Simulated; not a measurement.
Cell and atoms of amorphous Si48H6 on silicon (110): Atoms 1 to 56 are the crystal's; the lateral cell is the crystal's, and c was relaxed.

```
H3Si52
1.0
   10.94000     0.00000     0.00000
    0.00000     7.73575     0.00000
    0.00000     0.00000    26.74647
Si H
104 6
Direct
  0.23454   0.96505   0.01225
  0.09354   0.19479   0.00672
  0.22486   0.45247   0.00592
  0.11271   0.71037   0.01563
  0.75409   0.99462   0.00657
  0.62460   0.24002   0.00560
  0.74076   0.49891   0.99946
  0.61552   0.74761   0.00897
  0.36821   0.98388   0.08077
  0.98445   0.23430   0.08156
  0.36277   0.47457   0.07620
  0.98391   0.73406   0.08429
  0.86088   0.98547   0.08324
  0.49539   0.23307   0.07798
  0.86047   0.48640   0.07602
  0.48850   0.73137   0.08065
  0.24051   0.98691   0.15258
  0.11546   0.23752   0.15207
  0.24234   0.48508   0.15041
  0.11679   0.73479   0.15345
  0.73528   0.98045   0.15424
  0.61482   0.23325   0.15196
  0.73893   0.48282   0.15014
  0.61132   0.72929   0.15391
  0.36523   0.98746   0.22528
  0.99067   0.23602   0.22438
  0.36563   0.48517   0.22319
  0.99226   0.73637   0.22548
  0.86576   0.98498   0.22522
  0.49051   0.23614   0.22413
  0.86621   0.48663   0.22269
  0.48859   0.73574   0.22679
  0.24342   0.99004   0.29844
  0.11508   0.23712   0.29708
  0.24154   0.48645   0.29506
  0.12045   0.73916   0.29674
  0.74177   0.98659   0.29796
  0.61651   0.23629   0.29630
  0.74007   0.48769   0.29503
  0.61612   0.73815   0.29894
  0.36917   0.99054   0.37165
  0.98764   0.23851   0.36872
  0.37027   0.49204   0.36597
  0.99457   0.73918   0.36771
  0.86676   0.98424   0.37046
  0.49409   0.24125   0.36939
  0.86828   0.49463   0.36609
  0.49430   0.74151   0.37297
  0.23813   0.98630   0.44260
  0.11763   0.24035   0.43895
  0.24170   0.48683   0.43543
  0.11509   0.73610   0.44073
  0.74568   0.98600   0.44471
  0.63522   0.24440   0.43677
  0.74913   0.50461   0.43914
  0.61122   0.74255   0.44940
  0.93423   0.04760   0.95413
  0.87611   0.00551   0.51642
  0.54687   0.62006   0.60143
  0.31785   0.95177   0.52502
  0.37952   0.47547   0.50142
  0.91071   0.46657   0.84307
  0.02433   0.75031   0.68075
  0.52101   0.08807   0.66811
  0.10069   0.25053   0.68066
  0.16355   0.82599   0.57712
  0.99536   0.25731   0.51050
  0.87168   0.50816   0.51241
  0.21916   0.72549   0.81281
  0.77289   0.47512   0.76856
  0.70305   0.45498   0.56624
  0.06997   0.11950   0.75943
  0.28885   0.40895   0.68223
  0.07045   0.23553   0.84285
  0.83754   0.04411   0.60347
  0.47213   0.73552   0.52336
  0.00595   0.75977   0.94084
  0.00169   0.73908   0.82274
  0.63498   0.30509   0.71278
  0.65384   0.79264   0.88780
  0.47977   0.74370   0.93928
  0.00355   0.75313   0.51714
  0.26188   0.97900   0.76898
  0.32382   0.96876   0.93205
  0.32516   0.50725   0.92861
  0.36657   0.89152   0.69584
  0.56013   0.29868   0.51499
  0.92677   0.87418   0.75095
  0.44013   0.38422   0.74839
  0.29898   0.23212   0.88018
  0.44338   0.34404   0.62568
  0.04156   0.00376   0.62947
  0.82384   0.59568   0.91790
  0.71435   0.77490   0.74552
  0.42403   0.61788   0.80406
  0.41809   0.13981   0.80722
  0.76929   0.31538   0.63822
  0.94540   0.46275   0.67020
  0.37430   0.22887   0.55195
  0.22954   0.69506   0.65664
  0.93421   0.01235   0.86529
  0.20138   0.74267   0.89939
  0.56488   0.85956   0.80774
  0.57379   0.79418   0.67461
  0.45630   0.52906   0.85271
  0.89237   0.46439   0.72947
  0.54261   0.22557   0.96044
  0.68810   0.96819   0.90837
  0.76685   0.89366   0.62424
  0.07611   0.26047   0.55637
```

Calculation: PBE, scalar-relativistic without spin-orbit coupling (plane waves to 420 eV, PAW).

The film was packed at random, melted and quenched on the CHGNet potential while the crystal's atoms were held, annealed with the faces free, and all was then relaxed with DFT. The hot cell started wider than the set density and was brought back towards it in steps. It is the lowest in DFT energy of 4 quenches. It is a model cell: composition and starting density were chosen by hand. No dispersion term was used.

Cut-offs for bonds: Si-Si 2.68 Å, Si-H 1.76 Å, H-H 0.90 Å.

Problem. Which bonds join crystal and film, and how many per nm² of interface (two interfaces a cell)?

Solution. Si-Si: 15 (8.9 per nm²), Si-H: 1 (0.6 per nm²).

Problem. Give the coordination and bond lengths of the film's atoms.

Solution. 
```
Property                                      Value
-----------------------  --------------------------
Mean coordination of Si  3.90 (5 with 3, 43 with 4)
Mean coordination of H    1.17 (5 with 1, 1 with 2)
Mean Si-Si bond            2.404 Å (spread 0.054 Å)
Mean Si-H bond             1.568 Å (spread 0.081 Å)
Bond angle at Si          mean 108.4°, spread 16.0°
```
